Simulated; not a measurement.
Consider a 12-atom supercell of GeO2 in the rutile structure (space group P4_2/mnm, No. 136; a = 4.4875 Å, c = 2.9050 Å) at its relaxed geometry.

The values are results of plane-wave PAW DFT at the PBE level (unnamed code 420 eV), scalar-relativistic without spin-orbit coupling, not measurements.

One neutral defect a cell, atoms relaxed at fixed cell.

One change was made to it. Results:

The pressure goes from zero to -3.6 GPa; the largest displacement of a host atom from its site in the perfect cell is 0.01 Å.

**Question.** Name the change that was made.
A) O interstitial (started 1.70 Å from the nearest host atom)
B) Co on a Ge site (arrangement B)
C) Ge vacancy

**Answer.** B, Co on a Ge site (arrangement B). For comparison, the pressure in the other runs: Ge vacancy gives 2.6 GPa; O interstitial (started 1.70 Å from the nearest host atom) gives 20.4 GPa.

The cell is small, so the values are those of an ordered compound at a high defect concentration; dilute-limit values will differ. A case with no gap was solved on a k-mesh chosen for an insulator, which is coarse for it. Seeded moments were not kept for O interstitial (started 1.70 Å from the nearest host atom). No Hubbard U is applied and the magnetic state is the run's own (CoGe3O8 magnetic); small cells can't hold the antiferromagnetic order that many such compounds have, so gaps and moments can be off.
